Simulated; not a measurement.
Consider Ti vacancy in TiSi2 (Cmcm), neutral cell. All values below come from PBE, PAW (plane waves to 420 eV).

Settings: 72 host sites, the relaxed PBE lattice, a 2×1×2 k-point mesh shifted by half a step along a and c, smearing 0.10 eV, spin-restricted, no image-charge correction. Static, classical nuclei. Forms of the defect that were not tried may lie lower.

Barriers: single points on a 3×2×4 k-point mesh shifted by half a step at the bands' geometries (they differ from the bands' own by up to 0.08 eV, and are uncertain by about as much).

Relaxed starting cell (atoms counted from 1):

```yaml
crystal:
  lattice:
    - [10.64298, 0.00000, 0.00000]
    - [0.00000, 13.56109, 0.00000]
    - [0.00000, 0.00000, 7.16032]
  atoms:
    - { symbol: Ti, position: [0.16612, 0.60457, 0.87665] }
    - { symbol: Ti, position: [0.49900, 0.60368, 0.37666] }
    - { symbol: Ti, position: [0.49850, 0.60236, 0.87664] }
    - { symbol: Ti, position: [0.83323, 0.60368, 0.37663] }
    - { symbol: Ti, position: [0.83372, 0.60237, 0.87664] }
    - { symbol: Ti, position: [0.99985, 0.89686, 0.12806] }
    - { symbol: Ti, position: [0.99985, 0.89686, 0.62524] }
    - { symbol: Ti, position: [0.33239, 0.89683, 0.12807] }
    - { symbol: Ti, position: [0.33238, 0.89685, 0.62518] }
    - { symbol: Ti, position: [0.66613, 0.89815, 0.12535] }
    - { symbol: Ti, position: [0.66611, 0.89815, 0.62792] }
    - { symbol: Si, position: [0.16612, 0.94252, 0.37662] }
    - { symbol: Si, position: [0.16614, 0.93894, 0.87665] }
    - { symbol: Si, position: [0.49923, 0.94034, 0.37662] }
    - { symbol: Si, position: [0.49842, 0.94080, 0.87664] }
    - { symbol: Si, position: [0.83300, 0.94036, 0.37664] }
    - { symbol: Si, position: [0.83381, 0.94078, 0.87664] }
    - { symbol: Si, position: [0.00921, 0.56615, 0.13655] }
    - { symbol: Si, position: [0.00920, 0.56616, 0.61677] }
    - { symbol: Si, position: [0.32301, 0.56617, 0.13653] }
    - { symbol: Si, position: [0.32303, 0.56611, 0.61675] }
    - { symbol: Si, position: [0.66610, 0.55931, 0.12586] }
    - { symbol: Si, position: [0.66612, 0.55929, 0.62745] }
    - { symbol: Si, position: [0.00041, 0.74682, 0.37666] }
    - { symbol: Si, position: [0.00028, 0.75172, 0.87667] }
    - { symbol: Si, position: [0.33171, 0.74670, 0.37667] }
    - { symbol: Si, position: [0.33190, 0.75171, 0.87664] }
    - { symbol: Si, position: [0.66608, 0.75144, 0.37663] }
    - { symbol: Si, position: [0.66607, 0.75067, 0.87664] }
    - { symbol: Si, position: [0.16614, 0.74383, 0.13224] }
    - { symbol: Si, position: [0.16609, 0.74389, 0.62112] }
    - { symbol: Si, position: [0.49949, 0.74967, 0.12650] }
    - { symbol: Si, position: [0.49951, 0.74967, 0.62679] }
    - { symbol: Si, position: [0.83267, 0.74968, 0.12647] }
    - { symbol: Si, position: [0.83267, 0.74969, 0.62683] }
    - { symbol: Ti, position: [0.99988, 0.10294, 0.37666] }
    - { symbol: Ti, position: [0.99960, 0.10300, 0.87666] }
    - { symbol: Ti, position: [0.33233, 0.10293, 0.37664] }
    - { symbol: Ti, position: [0.33264, 0.10302, 0.87663] }
    - { symbol: Ti, position: [0.66611, 0.10282, 0.37664] }
    - { symbol: Ti, position: [0.66610, 0.10273, 0.87665] }
    - { symbol: Ti, position: [0.16612, 0.39901, 0.12317] }
    - { symbol: Ti, position: [0.16614, 0.39901, 0.63012] }
    - { symbol: Ti, position: [0.49995, 0.39746, 0.12762] }
    - { symbol: Ti, position: [0.49995, 0.39746, 0.62567] }
    - { symbol: Ti, position: [0.83228, 0.39747, 0.12766] }
    - { symbol: Ti, position: [0.83228, 0.39748, 0.62564] }
    - { symbol: Si, position: [0.00235, 0.44581, 0.37668] }
    - { symbol: Si, position: [0.99808, 0.44982, 0.87665] }
    - { symbol: Si, position: [0.32991, 0.44578, 0.37662] }
    - { symbol: Si, position: [0.33417, 0.44983, 0.87666] }
    - { symbol: Si, position: [0.66610, 0.44096, 0.37665] }
    - { symbol: Si, position: [0.66610, 0.44117, 0.87667] }
    - { symbol: Si, position: [0.16611, 0.05936, 0.12519] }
    - { symbol: Si, position: [0.16612, 0.05935, 0.62809] }
    - { symbol: Si, position: [0.49910, 0.05931, 0.12676] }
    - { symbol: Si, position: [0.49909, 0.05929, 0.62651] }
    - { symbol: Si, position: [0.83312, 0.05929, 0.12676] }
    - { symbol: Si, position: [0.83312, 0.05928, 0.62652] }
    - { symbol: Si, position: [0.16612, 0.25226, 0.37665] }
    - { symbol: Si, position: [0.16613, 0.25186, 0.87664] }
    - { symbol: Si, position: [0.49951, 0.25065, 0.37665] }
    - { symbol: Si, position: [0.49930, 0.25161, 0.87665] }
    - { symbol: Si, position: [0.83274, 0.25066, 0.37665] }
    - { symbol: Si, position: [0.83295, 0.25160, 0.87664] }
    - { symbol: Si, position: [0.99922, 0.25126, 0.12700] }
    - { symbol: Si, position: [0.99921, 0.25127, 0.62631] }
    - { symbol: Si, position: [0.33303, 0.25125, 0.12701] }
    - { symbol: Si, position: [0.33304, 0.25125, 0.62630] }
    - { symbol: Si, position: [0.66612, 0.25055, 0.12600] }
    - { symbol: Si, position: [0.66611, 0.25055, 0.62730] }
```

End state 1 differs by these moves (Å; atoms that move under 0.08 Å are left out):

| atom | element | Δx | Δy | Δz |
|---|---|---|---|---|
| 18 | Si | -0.07 | -0.16 | -0.07 |
| 19 | Si | -0.12 | -0.21 | 0.07 |
| 20 | Si | 0.07 | -0.16 | -0.07 |
| 21 | Si | 0.12 | -0.21 | 0.07 |
| 42 | Ti | 0.00 | 2.74 | 1.84 |
| 48 | Si | 0.07 | -0.16 | -0.07 |
| 49 | Si | 0.12 | -0.21 | 0.07 |
| 50 | Si | -0.07 | -0.16 | -0.07 |
| 51 | Si | -0.12 | -0.21 | 0.07 |

**Question.** Give the forward and backward barriers to end state 1 at the level PBE, PAW.

**Answer.** forward 4.75 eV, backward 4.75 eV; at the saddle point atom 42 has neighbours 2 Si at 2.34, 2 Si at 2.50, 2 Si at 2.94 Å. The saddle point's order was not checked, and it lies on a symmetry element of the cell, where a band can be held.

End state 2 differs by these moves (Å; atoms that move under 0.08 Å are left out):

```csv
atom,element,Δx,Δy,Δz
2,Ti,-3.54,0.00,0.00
18,Si,-0.10,-0.09,-0.08
19,Si,-0.10,-0.09,0.08
20,Si,0.21,0.00,0.00
21,Si,0.21,0.00,0.00
22,Si,-0.10,0.09,0.08
23,Si,-0.10,0.09,-0.08
30,Si,0.00,0.08,-0.04
31,Si,0.00,0.08,0.04
32,Si,0.00,-0.08,0.04
33,Si,0.00,-0.08,-0.04
49,Si,0.02,-0.12,0.00
53,Si,0.02,0.12,0.00
```

**Question.** Give the forward and backward barriers to end state 2 at the level PBE, PAW.

**Answer.** forward 5.77 eV, backward 5.77 eV; at the saddle point atom 2 has neighbours Si at 2.27, 2 Si at 2.40, Si at 2.68, 4 Si at 2.87 Å. The saddle point's order was not checked, and it lies on a symmetry element of the cell, where a band can be held.
